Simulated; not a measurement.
## How the enthalpy of formation of zinc-blende TlCl (model structure) moves with the method

No measured value is used here.

| level (code) | value (eV/atom) |
|---|---|
| LDA | -0.867 |
| PBE | -0.988 |
| PBEsol | -0.866 |
| HSE06 | ___ |

Problem. Fill in the missing entries.

Solution. 
- HSE06, value (eV/atom): -1.001

Density-functional levels without +SOC have no spin–orbit coupling, which shifts binding energies of heavy elements. HSE06: exact exchange on metals is sensitive to the k mesh and can open a false gap. Each level is taken at its own relaxed cell. The program's density-functional and Hartree–Fock values are scalar-relativistic unless marked +SOC, with PAW data made under PBE.

A model structure was made by putting elements into a prototype or built by hand; it is no filed structure, need not be a known phase, and can be a saddle point held by its symmetry.
